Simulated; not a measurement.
Start of a relaxation of a bare Pd wire along [100], 13 atoms a period:

```xyz
13
Lattice="19.0000 0.0000 0.0000 0.0000 19.0000 0.0000 0.0000 0.0000 3.9400" Properties=species:S:1:pos:R:3 pbc="T T T"
Pd     5.5600     9.5000     0.0000
Pd     7.5300     7.5300     0.0000
Pd     7.5300     9.5000     1.9700
Pd     7.5300    11.4700     0.0000
Pd     9.5000     5.5600     0.0000
Pd     9.5000     7.5300     1.9700
Pd     9.5000     9.5000     0.0000
Pd     9.5000    11.4700     1.9700
Pd     9.5000    13.4400     0.0000
Pd    11.4700     7.5300     0.0000
Pd    11.4700     9.5000     1.9700
Pd    11.4700    11.4700     0.0000
Pd    13.4400     9.5000     0.0000
```

Method: PBE (plane waves to 420 eV, PAW). Mesh 1×1×16. No spin polarisation, so a magnetic state wasn't tested. One-dimensional cell, images about 11 Å apart. An idealised model, cut from the bulk lattice. Fermi–Dirac width 0.05 eV. Atoms and the period are free.

Question: What does it relax into, and how much energy is released?

Answer: The free energy falls by 1.991 eV a period.

```xyz
13
Lattice="19.0000 0.0000 0.0000 0.0000 19.0000 0.0000 0.0000 0.0000 2.7474" Properties=species:S:1:pos:R:3 pbc="T T T"
Pd     5.0197     9.5000     0.0000
Pd     7.1536     7.1536     0.0000
Pd     7.2342     9.5000     1.3737
Pd     7.1536    11.8464     0.0000
Pd     9.5000     5.0197     0.0000
Pd     9.5000     7.2342     1.3737
Pd     9.5000     9.5000     0.0000
Pd     9.5000    11.7658     1.3737
Pd     9.5000    13.9803     0.0000
Pd    11.8464     7.1536     0.0000
Pd    11.7658     9.5000     1.3737
Pd    11.8464    11.8464     0.0000
Pd    13.9803     9.5000     0.0000
```
